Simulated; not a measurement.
What biaxial strain −1.25 %, plane normal [111], relaxed out of plane does to Mg2Ge

Take Mg₂Ge in the anti-fluorite structure (space group Fm-3m, No. 225; a = 6.286 Å) as the base. Axes: x, y, z lie along the cube axes.

Modification: compressive biaxial strain of 1.25 % in the plane normal to [111], as in epitaxy on a mismatched substrate; the out-of-plane cell vector and the atoms relax.

Computed with DFT with LDA, PAW potentials and a 420 eV plane-wave cutoff, no spin-orbit coupling. Settings: 13×13×13 k-points, 0.05 eV Fermi–Dirac smearing.

- Volume per atom: 20.30 Å³ (base 20.70 Å³)
- Space group: R-3m (No. 166) (base Fm-3m (No. 225))
- Energy relative to the base (free energy F): +2.8 meV/atom
- Pressure (mean of the normal stresses, compression positive): 1.2 GPa (base 0.0 GPa)
- Band gap: 0.03 eV (base 0.10 eV)
- Valley order (the lowest conduction-band minima on the path, energy above the VBM, named in the base's zone): X along ⟨100⟩ (all three still equivalent) 0.03 eV; L along [1-1-1] 1.10 eV; Γ 1.22 eV; L along [111] 1.27 eV (base X along ⟨100⟩ 0.10 eV; L along ⟨111⟩ 1.10 eV; Γ 1.16 eV)
- Out-of-plane strain: +0.55 % (rough)
- Mean in-plane stress (compression positive): +1.8 GPa (rough)

Stability against distortions was not tested. All final runs are without spin polarisation. The strained crystal's gap is smaller than the 0.05 eV smearing. The small gap of Mg2Ge can change with the level of theory.
